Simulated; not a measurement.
## Na2S, response to strain

The parent structure is Na2S in the anti-fluorite structure (space group Fm-3m, No. 225).

```xyz
3
Lattice="0.0000 3.2507 3.2507 3.2507 0.0000 3.2507 3.2507 3.2507 0.0000" Properties=species:S:1:pos:R:3 pbc="T T T"
Na     1.6253     1.6253     1.6253
Na     4.8760     4.8760     4.8760
S      0.0000     0.0000     0.0000
```

Cartesian axes are those of the cell as printed.

Strains are applied to the cell and any free atomic positions relax; under biaxial strain the out-of-plane vector relaxes too.

All numbers come from PBEsol (PAW; 420 eV plane waves; no spin-orbit coupling).

```csv
"biaxial strain, plane normal [111], relaxed out of plane (%)",out-of-plane strain (%)
-2.5,1.73
-2.08,1.43
-1.67,1.14
-1.25,0.84
-0.83,0.55
-0.42,?
0,0.00
```

Task: Fit ε⊥ = −νε + γε² (strains in %) to the rows shown and predict the withheld row.

Result: Least squares on the printed values gives ν = 0.65 (the biaxial Poisson response) and γ = 0.016 (largest residual 0.00 %); this predicts 0.28 %, and the run gives 0.28 %, in agreement.

Stability against distortions was not tested.
